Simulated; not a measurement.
**Ta: pressure series**

The reference is Ta in the bcc (W type) structure (space group Im-3m, No. 229; a = 3.282 Å).

Cell and atoms are relaxed at each pressure.

Levels (PAW): PBEsol (420 eV, no spin-orbit coupling); r2SCAN (500 eV, scalar-relativistic without spin-orbit coupling); PBEsol+SOC (420 eV, noncollinear with spin-orbit coupling).

Pressures by level, all at the geometries relaxed with PBEsol:

```json
[
 {"case": "base", "PBEsol": "0.0 GPa", "r2SCAN": "4.4 GPa", "PBEsol+SOC": "-0.1 GPa"},
 {"case": "pressure −1 GPa", "PBEsol": "-1.0 GPa", "r2SCAN": "3.4 GPa", "PBEsol+SOC": "-1.1 GPa"},
 {"case": "pressure 2.1 GPa", "PBEsol": "2.1 GPa", "r2SCAN": "6.7 GPa", "PBEsol+SOC": "2.0 GPa"},
 {"case": "pressure 4.5 GPa", "PBEsol": "4.5 GPa", "r2SCAN": "…", "PBEsol+SOC": "4.4 GPa"},
 {"case": "pressure 9 GPa", "PBEsol": "9.0 GPa", "r2SCAN": "…", "PBEsol+SOC": "8.9 GPa"},
 {"case": "pressure 15 GPa", "PBEsol": "15.0 GPa", "r2SCAN": "20.2 GPa", "PBEsol+SOC": "14.8 GPa"},
 {"case": "pressure 22.5 GPa", "PBEsol": "22.5 GPa", "r2SCAN": "…", "PBEsol+SOC": "22.3 GPa"},
 {"case": "pressure 30 GPa", "PBEsol": "30.0 GPa", "r2SCAN": "36.0 GPa", "PBEsol+SOC": "29.8 GPa"}
]
```

Question: Complete the table.

Answer: 
- pressure 4.5 GPa, r2SCAN: 9.2 GPa
- pressure 9 GPa, r2SCAN: 13.9 GPa
- pressure 22.5 GPa, r2SCAN: 28.1 GPa

Single points use the geometry relaxed with PBEsol. Their cutoffs differ, which shifts pressures a little. The spin-orbit shifts are approximate. Load acts through the strain it causes; cell and atoms are relaxed under it. Stability against distortions to lower symmetry was not tested. No other phases were tried; real tantalum stays bcc over this range of pressures. The runs without spin-orbit coupling are not spin-polarised.
